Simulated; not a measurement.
System: CoO (P6₃mc, No. 186; start mp-19128; another space group than a measured phase of this formula). Method: PBEsol (PAW).

Numerical settings: plane-wave cutoff 520 eV, 24×24×10 k mesh (along the axes of the cell as run), Fermi–Dirac smearing 0.05 eV, spin-polarised with antiferromagnetic order (the two Co moments opposite), scalar-relativistic PAW data made under PBE.

Cell (relaxed with PBEsol):

```
CoO
1.0
    3.04931     0.00000     0.00000
   -1.52466     2.64078     0.00000
    0.00000     0.00000     5.25605
Co O
2 2
Direct
  0.00000   0.00000   0.00958
  0.33333   0.66667   0.50958
  0.00000   0.00000   0.36543
  0.33333   0.66667   0.86542
```

Task: What does this level give for the magnetic moment (largest site, within a sphere)?

Result: 
* **magnetic moment (largest site, within a sphere)**: 1.89 μB

Note: the magnetic order was assumed, not searched for or taken from measurement; functionals without U or exact exchange can leave correlated insulators metallic, so the missing gap need not be real.

Moments are spin moments.

Computed values are for the static lattice.

It cost roughly 4 core-minutes of CPU time.

A start named mp-… is a Materials Project structure, which can be a computed phase never made.
